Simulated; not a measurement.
```
CELL_PARAMETERS angstrom
      5.20798     0.03251    -0.03306
      0.05600     8.87641    -0.00412
     -0.06104    -0.00432     9.57744
ATOMIC_POSITIONS crystal
  Ga 0.67854 0.15751 0.20722
  Ga 0.33300 0.85485 0.70903
  Ga 0.83620 0.65721 0.71303
  Ga 0.17078 0.34529 0.20681
  Ga 0.68500 0.84392 0.01108
  Ga 0.31830 0.16194 0.52129
  Ga 0.81992 0.32800 0.51709
  Ga 0.17902 0.66255 0.01233
  Ga 0.16672 0.03259 0.99848
  Ga 0.82375 0.95970 0.50639
  In 0.32888 0.52733 0.51302
  Ga 0.66288 0.47187 0.00770
  Ga 0.67620 0.15837 0.79540
  In 0.30938 0.85519 0.28765
  Ga 0.80839 0.63916 0.29480
  Ga 0.15846 0.34539 0.80351
  O  0.97202 0.51001 0.13885
  O  0.01383 0.48542 0.65445
  O  0.53619 0.01207 0.64184
  O  0.48724 0.99887 0.13034
  O  0.34654 0.84479 0.90457
  O  0.65478 0.15060 0.40567
  O  0.15008 0.32858 0.40418
  O  0.84168 0.66059 0.90785
  O  0.02590 0.83324 0.11503
  O  0.98600 0.18749 0.64548
  O  0.48941 0.31629 0.63341
  O  0.53171 0.67711 0.12860
  O  0.50236 0.67996 0.65434
  O  0.51031 0.33567 0.15013
  O  0.01638 0.16570 0.14725
  O  0.99842 0.82926 0.64704
  O  0.33626 0.17246 0.87780
  O  0.67571 0.82098 0.38016
  O  0.14265 0.66321 0.36814
  O  0.82901 0.32957 0.88841
  O  0.67580 0.48764 0.40927
  O  0.33551 0.50025 0.91329
  O  0.84164 0.00291 0.90477
  O  0.14511 0.00646 0.42870
```

The mixing enthalpy is taken against the end members in the kappa-alumina type (which need not be the stable form of every end member), relaxed in the same cell and mesh.

Methods: PBE (plane waves to 420 eV, PAW); PBE with spin-orbit coupling (plane waves to 420 eV, PAW). Geometries and values that name no level are of the first. Values not marked SOC have no spin–orbit coupling; PBE gaps are too small against experiment. Its k-point mesh 5×3×3, Fermi–Dirac width 0.01 eV.

Give the composition and order of this alloy cell, and its volume, bond lengths, mixing enthalpy and gap.

A 40-atom cell of (Ga,In)2O3 started in the kappa-alumina structure, site fractions Ga 0.875, In 0.125, short-range order -0.03 among the nearest mixed sites of the first mixed sublattice (0 is random, a negative value favours unlike neighbours), space group P1 at the end.
volume per atom: 11.07 Å³
Ga–O bonds (within 1.22 times the sum of covalent radii): 1.995 Å on average, from 1.829 to 2.291 (73)
In–O bonds (within 1.22 times the sum of covalent radii): 2.185 Å on average, from 2.064 to 2.481 (12)
mixing enthalpy per site of the mixed sublattice: 12 meV
departure of the mean lattice parameter from Vegard's line: +0.2 %
PBE gap over the mesh and listed points off it: 1.85 eV
PBE+SOC gap over the mesh and listed points off it: 1.85 eV
